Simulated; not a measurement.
**Step by step: energy of the reaction between neutral defects in AlN (wurtzite, P6₃mc)**

This concerns the energy of the reaction between neutral defects in AlN (wurtzite, P6₃mc). Reaction: cell B + 1/2 N2 (gas) → cell A. The sign is products less reactants.

A: a supercell of 72 sites of AlN (wurtzite, P6₃mc) with Ti off the lattice sites (6 N at 2.14–2.34 Å and 6 Al at 2.28–2.46 Å); spin state with PBE: net moment 2.1 μB a cell.

B: a supercell of 72 sites of AlN (wurtzite, P6₃mc) with one empty Al site amid 4 N; one empty N site amid 4 Al; Al off the lattice sites (4 N at 1.86–1.87 Å and 1 Ti at 2.22 Å); Ti off the lattice sites (4 Al at 2.22–2.44 Å and 3 N at 2.50 Å); the closest two of these centres are 0.9 Å apart, the farthest 3.1 Å; an odd number of electrons; spin state with PBE: net moment 1.0 μB a cell.

Setting: static, neutral cells (PAW) whose structures rest at the PBE level. The program runs with its default PAW set. Other levels take these structures. The lattices are those relaxed with PBE, so at other levels the solids can be strained, which adds to the spread. Larger cells are relaxed from a start prepared with the learned potential CHGNet, on a coarser mesh till forces fall under 0.03 eV/Å, which some starts already meet. A dispersion term (D3(BJ), or D4 for r2SCAN) was computed beside these levels and is taken off wherever the name lacks it. No search over spin orders was made beyond those shown. Cell A has symmetry P3m1 within 0.02 Å and got no random move, so less symmetric positions, which may lie lower, weren't tried. Cell B has symmetry P3m1 within 0.02 Å and got no random move, so less symmetric positions, which may lie lower, weren't tried.

Total energies of the cells in eV, at zero smearing width. They compare only within one column; the weights balance every element.

```
cell                             atoms  weight        r2SCAN        PBEsol
-------------------------------  -----  ------  ------------  ------------
A: AlN:Ti_i                         73      +1  -35920.70943  -35080.18654
B: AlN:Al_i + Ti_i + V_Al + V_N     72      −1  -35531.94515  -34697.62762
N2 (gas)                             2    −1/2    -769.61785    -756.94351
```

r2SCAN: (-35920.70943) − (-35531.94515) − 1/2 × (-769.61785) = -3.955 eV.

PBEsol: (-35080.18654) − (-34697.62762) − 1/2 × (-756.94351) = -4.087 eV.

What follows from the r2SCAN value: Per mole of the reaction as written, -3.955 eV × 96.485 = -381.6 kJ.
